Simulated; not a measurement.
A hop of interstitial Cu in BeSe (F-43m), charge state +1

System: interstitial Cu in BeSe (F-43m) (charge state +1). Level of theory: PBE, PAW (plane waves to 420 eV).

64-site cell at the relaxed PBE lattice, the Γ point alone, smearing 0.01 eV, spin-restricted, no finite-size correction. No zero-point or tunnelling terms. The charge state is imposed; whether it is stable for some Fermi level was not computed. Sites that were not tried may lie lower.

Barriers: single points on a 2×2×2 k-point mesh shifted by half a step at the bands' geometries.

```json
[
 {"Route": "Cu moves alone to another site", "Start site over the lowest site run (eV)": "0.00", "Hop (Å)": "2.25", "Forward barrier (eV)": "0.36", "Backward barrier (eV)": "0.12", "Neighbours at the start": "4 Be at 2.34; 6 Se at 2.63 Å", "Neighbours at the saddle": "Be at 2.34, 2 Be at 2.36; 2 Se at 2.29, Se at 2.29, Se at 2.94 Å", "Saddle order": "inconclusive, on a symmetry element", "Forward, on the band's own sampling (eV)": "0.36"}
]
```

Paths come from CI-NEB runs.  A band can be held on a symmetry element, so unchecked saddle points there may be too high.

The whole set of runs took about 1.6 core-hours (a rough figure).
